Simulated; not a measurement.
(Zn,Mg)(S,Se) alloys, zinc blende start, 32-atom cells

Cells and atoms relaxed. Order is of the Zn/Mg sites alone (0 random in a large crystal, negative unlike neighbours favoured; in cells this small, random arrangements average slightly below 0, so that values near -0.07 are no sign of ordering); cells of high symmetry are ordered arrangements. Sheared cells and those that changed their type are left out. Enthalpies are against the four binaries ZnS, ZnSe, MgS and MgSe in the zinc blende type, each weighted by the product of its two site fractions. Another split of the same composition into binaries would give other values. The zinc blende type need not be the stable form of MgS and MgSe, so that mixing against the stable forms can cost more.

These are PBE (plane waves to 420 eV, PAW) values and carry that method's errors. Scalar-relativistic, without spin–orbit coupling; PBE gaps are too small against experiment.

```tsv
site fractions	space group	order in the first shell	volume (Å³/atom)	mixing enthalpy (meV a site of the first mixed sublattice)	PBE gap (eV)
(1) Zn 0.188, Mg 0.812, S 0.438, Se 0.562	P1	-0.09	24.56	27	2.43
(2) Zn 0.375, Mg 0.625, S 0.625, Se 0.375	P1	-0.07	23.27	39	2.33
(3) Zn 0.625, Mg 0.375, S 0.188, Se 0.812	P1	-0.07	24.08	26	1.71
(4) Zn 0.625, Mg 0.375, S 0.188, Se 0.812	P1	-0.02	24.07	33	1.71
(5) Zn 0.625, Mg 0.375, S 0.188, Se 0.812	P1	-0.07	24.08	25	1.70
(6) Zn 0.750, Mg 0.250, S 0.500, Se 0.500	P1	-0.06	22.55	29	1.76
```
